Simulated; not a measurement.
Start of a relaxation of rutile IrO2 (1 0 0) on silicon (1 1 0) (film strained to the substrate, started from cuts of the bulks and a machine-learned relaxation; slabs Si32 and Ir12O18, which can lie off the formulas), prepared with a machine-learned potential:

```
CELL_PARAMETERS angstrom
      7.73575     0.00000     0.01086
      0.00000     5.47000     0.06365
      1.00164    -1.06808    23.69144
ATOMIC_POSITIONS crystal
  Si 0.61388 0.57363 0.11390
  Si 0.11428 0.58181 0.11201
  Si 0.86522 0.33186 0.11427
  Si 0.36179 0.32903 0.11369
  Si 0.85904 0.11258 0.02861
  Si 0.34879 0.10715 0.02616
  Si 0.13563 0.77902 0.02372
  Si 0.62895 0.77819 0.02902
  Si 0.09164 0.59591 0.27574
  Si 0.59216 0.59606 0.27569
  Si 0.34166 0.34610 0.27567
  Si 0.84207 0.34580 0.27623
  Si 0.35224 0.08662 0.19405
  Si 0.85330 0.08665 0.19426
  Si 0.60268 0.83860 0.19425
  Si 0.10276 0.83720 0.19390
  Si 0.57157 0.61328 0.43860
  Si 0.06802 0.61419 0.43998
  Si 0.82005 0.35979 0.44096
  Si 0.31926 0.36856 0.43791
  Si 0.83078 0.10452 0.35795
  Si 0.33037 0.10483 0.35686
  Si 0.07992 0.85466 0.35788
  Si 0.58123 0.85473 0.35736
  Si 0.10119 0.65882 0.60785
  Si 0.46316 0.68000 0.59977
  Si 0.30521 0.28982 0.60781
  Si 0.82023 0.42972 0.60103
  Si 0.30854 0.11918 0.51582
  Si 0.81113 0.12608 0.52525
  Si 0.55978 0.88097 0.51814
  Si 0.05964 0.86850 0.52231
  Ir 0.60759 0.08386 0.76734
  Ir 0.94323 0.75946 0.76695
  Ir 0.27642 0.42072 0.76955
  Ir 0.61986 0.54768 0.67449
  Ir 0.03500 0.28420 0.65831
  Ir 0.28062 0.92322 0.66273
  O  0.72057 0.79248 0.72870
  O  0.05119 0.45040 0.73428
  O  0.38101 0.12136 0.73114
  O  0.38793 0.63481 0.71451
  O  0.72208 0.27301 0.71064
  O  0.04486 0.94933 0.70525
  Ir 0.60680 0.11513 0.97057
  Ir 0.89691 0.77970 0.96556
  Ir 0.25158 0.43425 0.96528
  Ir 0.59571 0.60246 0.86560
  Ir 0.93161 0.27274 0.86698
  Ir 0.26339 0.93411 0.86773
  O  0.49189 0.88012 0.82650
  O  0.83038 0.55510 0.82651
  O  0.16369 0.21641 0.82874
  O  0.49794 0.37625 0.80811
  O  0.83455 0.05557 0.80565
  O  0.16330 0.71636 0.80809
  O  0.70505 0.84359 0.91350
  O  0.02158 0.47318 0.92905
  O  0.37606 0.16868 0.91838
  O  0.36883 0.66017 0.90829
  O  0.70073 0.32702 0.90401
  O  0.03102 0.98710 0.90527
```

These are PBE (plane waves to 420 eV, PAW) values and carry that method's errors. No spin–orbit coupling; the runs are not spin-polarised. Its k-point mesh 4×5×1, Fermi–Dirac width 0.05 eV.

Held fixed: cell quantities a, b, gamma; free forces relaxed under 0.04 eV/Å.

Problem. What does it relax into, and how much energy is released?

Solution. The energy falls by 4.497 eV, and the end has space group P1.

```
CELL_PARAMETERS angstrom
      7.73550     0.00093    -0.06297
      0.00003     5.46987     0.07368
      0.77527    -1.02525    23.74479
ATOMIC_POSITIONS crystal
  Si 0.59377 0.57714 0.11057
  Si 0.11311 0.57898 0.11434
  Si 0.85359 0.34309 0.11653
  Si 0.35364 0.31605 0.12181
  Si 0.81884 0.11002 0.03203
  Si 0.32861 0.12358 0.03368
  Si 0.15605 0.74953 0.02420
  Si 0.57332 0.67879 0.01188
  Si 0.08868 0.59130 0.27810
  Si 0.59105 0.59248 0.27492
  Si 0.34016 0.34274 0.27945
  Si 0.83916 0.34265 0.27892
  Si 0.34490 0.07558 0.20033
  Si 0.84565 0.08380 0.19624
  Si 0.59646 0.83301 0.19333
  Si 0.09383 0.83064 0.19677
  Si 0.58248 0.60040 0.43532
  Si 0.07206 0.62112 0.44099
  Si 0.83043 0.35451 0.44612
  Si 0.32246 0.37631 0.43892
  Si 0.83404 0.10391 0.36131
  Si 0.33312 0.10189 0.36027
  Si 0.08179 0.85368 0.35895
  Si 0.58595 0.85215 0.35638
  Si 0.14396 0.63287 0.60331
  Si 0.44412 0.71067 0.58423
  Si 0.36550 0.27336 0.61200
  Si 0.80102 0.32801 0.62920
  Si 0.32685 0.13331 0.51755
  Si 0.82260 0.12035 0.53264
  Si 0.57525 0.89026 0.50865
  Si 0.07529 0.86880 0.52455
  Ir 0.60732 0.09689 0.76471
  Ir 0.93986 0.77795 0.76510
  Ir 0.26702 0.43307 0.77122
  Ir 0.56278 0.56044 0.66191
  Ir 0.08133 0.28476 0.65857
  Ir 0.29398 0.90232 0.66464
  O  0.71204 0.79692 0.72714
  O  0.03965 0.46861 0.73278
  O  0.37667 0.13746 0.73346
  O  0.37512 0.65092 0.71995
  O  0.70017 0.25782 0.69275
  O  0.05529 0.96804 0.70554
  Ir 0.59128 0.07951 0.96775
  Ir 0.88187 0.79193 0.97132
  Ir 0.33433 0.45242 0.97151
  Ir 0.59670 0.61131 0.85985
  Ir 0.93366 0.29264 0.86765
  Ir 0.26388 0.94924 0.86457
  O  0.49864 0.90353 0.82403
  O  0.83345 0.57330 0.82477
  O  0.16292 0.24022 0.83059
  O  0.50211 0.39365 0.80331
  O  0.83847 0.07831 0.80264
  O  0.15898 0.73752 0.80705
  O  0.70113 0.84081 0.91129
  O  0.01526 0.48123 0.93433
  O  0.38433 0.15120 0.91949
  O  0.36521 0.65464 0.89753
  O  0.69928 0.33417 0.90060
  O  0.03709 0.00052 0.90482
```
